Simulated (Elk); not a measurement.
A self-consistent single point of Li (Fm-3m, 1 atom in the cell) with Elk.

Method: PBEsol, all-electron FP-LAPW, Elk's shipped species files, APW+lo basis with extra local orbitals in Elk.

```
Li
1.0
    0.00000     2.16683     2.16683
    2.16683     0.00000     2.16683
    2.16683     2.16683     0.00000
Li
1
Direct
  0.00000   0.00000   0.00000
```

Reference input (self-consistent single point, DFT, PBE, all-electron FP-LAPW, Elk's shipped species files, APW+lo basis with extra local orbitals): xctype = 20; rgkmax = 8; stype = 1; swidth = 0.00367493 Ha; ngridk = 17 17 17; gmaxvr = 14 1/bohr; nxlo = 2; lorbcnd = true; lmaxi = 2. This run's input differs from it in these lines:

```diff
@@ -4,3 +4,3 @@
 xctype
-  20
+  22
```

Log, with long lists cut:

```
│ Self-consistent loop started │
│ Loop number : 1 │
 total energy                :     -7.46600302667
│ Loop number : 2 │
 total energy                :     -7.46598404383
RMS change in Kohn-Sham potential (target) :    32.90734070     (  0.1000000000E-05)
Absolute change in total energy (target)   :   0.1898283762E-04 (  0.1000000000E-03)
│ Loop number : 3 │
 total energy                :     -7.46509517108
RMS change in Kohn-Sham potential (target) :    16.55468086     (  0.1000000000E-05)
Absolute change in total energy (target)   :   0.8936184624E-03 (  0.1000000000E-03)
│ Loop number : 4 │
   [... lines left out ...]
Absolute change in total energy (target)   :   0.9279661601E-05 (  0.1000000000E-03)
│ Loop number : 12 │
 total energy                :     -7.46420519440
RMS change in Kohn-Sham potential (target) :   0.1242952212E-04 (  0.1000000000E-05)
Absolute change in total energy (target)   :   0.2415190949E-05 (  0.1000000000E-03)
│ Loop number : 13 │
 total energy                :     -7.46420514338
RMS change in Kohn-Sham potential (target) :   0.6321149136E-06 (  0.1000000000E-05)
Absolute change in total energy (target)   :   0.6548112079E-06 (  0.1000000000E-03)
Convergence targets achieved

│ Loop number : 14 │

Energies :
 Fermi                       :     0.114834061200E-01
 total energy                :     -7.46420513895

Density of states at Fermi energy :    17.07858661
 (states/Hartree/unit cell)

Estimated indirect band gap :   0.6155647284E-03
 from k-point    142 to k-point     96
Estimated direct band gap   :   0.1148078312
 at k-point      9

Charges :
 core                        :    0.000000000
 valence                     :    3.000000000
 interstitial                :   0.8826849122
 muffin-tins (core leakage)
  species :    1 (Li)
   atom    1                 :    2.117315088     (   0.000000000    )
 total in muffin-tins        :    2.117315088
 total calculated charge     :    3.000667788
 total charge                :    3.000000000
 error                       :   0.6677877695E-03

│ Self-consistent loop stopped │
```

The run converged in 14 iterations. The count includes the last loop, which Elk runs after its targets are met. 

The starting cell comes from a database of computed structures (which also holds hypothetical and non-ambient phases and stackings), without a prior relaxation at this level. Values depend on the basis (sphere radii, cutoffs, local orbitals), which need not be converged. The log's line on a gap gives a spacing of levels on this mesh, which the program prints for metals too.
